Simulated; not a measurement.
Defect: interstitial H in wurtzite AlN strained by -1.5 % along x and y, z held, charge state +1. Method: PBE, PAW (plane waves to 420 eV).

72-site cell at the strained lattice (strain from the relaxed PBE one, atoms relaxed), a 2×2×2 k-point mesh shifted by half a step along c, smearing 0.01 eV, spin-restricted, no finite-size correction. Energies are static. The charge state is imposed; whether it is stable for some Fermi level was not computed. Sites that were not tried may lie lower.

A. several atoms move together, H the farthest; the atom moves 1.17 Å along (0.21, -0.21, -0.08) of the unit cell; at the end the H atom holds a host N site and a host atom stands off its site; the moving atom starts with neighbours 2 Al at 1.98, Al at 2.06; N at 1.04 Å and ends with Al at 1.96; N at 1.02 Å; saddle order not checked, on a symmetry element.
B. several atoms move together, H the farthest; the atom moves 1.88 Å along (0.33, 0.66, -0.13) of the unit cell; at the start the H atom holds a host N site and a host atom stands off its site; the moving atom starts with neighbours Al at 1.96; N at 1.02 Å and ends with 2 Al at 1.97, Al at 1.98, Al at 2.09; N at 1.04 Å; saddle order not checked, on a symmetry element.

A band can be held on a symmetry element, so unchecked saddle points there may be too high.

Task: Put the candidates in order of forward barrier, lowest first, for PBE, PAW.

Result: A (0.099 eV), B (0.77 eV)
